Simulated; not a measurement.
The reference is ZrO$_{2}$ in the fluorite structure (space group Fm-3m, No. 225).

```yaml
crystal:
  lattice:
    - [0.00000, 2.55794, 2.55794]
    - [2.55794, 0.00000, 2.55794]
    - [2.55794, 2.55794, 0.00000]
  atoms:
    - { symbol: Zr, position: [0.00000, 0.00000, 0.00000] }
    - { symbol: O, position: [0.25000, 0.25000, 0.25000] }
    - { symbol: O, position: [0.75000, 0.75000, 0.75000] }
```

Cartesian axes are those of the cell as printed.

Method: DFT with PBE, PAW potentials and a 420 eV plane-wave cutoff, no SOC, earlier PAW set.

Before the change:

Band gap: 3.32 eV
Shortest interatomic distance: 2.215 Å
Pressure: 0.00 GPa

One thing is altered: a pure shear with ε_xz = ε_zx = 0.0301; the atoms relax in the strained cell.

**Question.** What does the calculation give for the band gap, shortest interatomic distance and pressure after the change?

**Answer.** The band gap is nearly the same (3.32 eV against 3.31 eV); the shortest interatomic distance drops by 0.032 Å to 2.183 Å; the pressure (mean of the normal stresses, compression positive) goes from zero to 0.52 GPa.

Stability against distortions was not tested. This is not the structure that ZrO2 has at room temperature and ambient pressure.
